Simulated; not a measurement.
# Zn: energy against strain

Zn (hcp, P6_3/mmc, 14.136 Å³/atom at rest, c along z) under a strain ε along c (axis z), the other axes held. PBEsol in a plane-wave DFT program (PAW, default set), 420 eV, 25×25×13 Γ-centred mesh, Fermi-Dirac smearing 0.10 eV; ions are relaxed within the symmetry of each cell.

Here s stands for strain and y for E less E0.

| strain (%) | E less E0 (meV/atom) |
|---|---|
| -3.00 | ? |
| -1.50 | 1.04 |
| -1.00 | 0.43 |
| -0.50 | 0.08 |
| 0.00 | 0.00 |
| 0.50 | 0.17 |
| 1.00 | 0.58 |
| 1.50 | 1.19 |

Q: Using a parabola, estimate the missing y at s = -3.00 from the other rows, showing the fit.

A: Least squares gives y = 0.003 + 0.0600·s + 0.4952·s². Residuals (row less fit): 0.013, -0.008, -0.017, -0.003, 0.013, 0.022, -0.017; standard error 0.019 (degrees of freedom: 4). Twice the quadratic coefficient over the volume, 2 × 0.4952 meV × 10⁴ × 0.1602 / 14.136 Å³, is the elastic constant C33 = 112 ± 1.9 GPa. At the withheld row, y = 0.003 + 0.0600 × (-3.0) + 0.4952 × (-3.0)² = 4.280 meV/atom. The calculation gives 4.52 meV/atom, 0.240 meV/atom above the prediction (5.3 % of the range of y in the table). The row lies outside the fitted rows, so this is an extrapolation. From the scatter of the fitted rows alone, a prediction at this place has a standard error of 0.073 meV/atom, so the miss is 3.3 times that.

One order more, fitted to all 13 runs of the series, follows each within 0.04, so the miss is the next term of a smooth law. In a metal these values are sensitive to mesh and smearing; energies are taken to zero smearing, stresses follow the free energy. Rows are the converged runs of the series near zero and its far end; series whose fitted rows scatter by over a few per cent of the range, as at a crossing or softening among them, aren't shown in this form. Most that stay on the fit to the last digits aren't either.
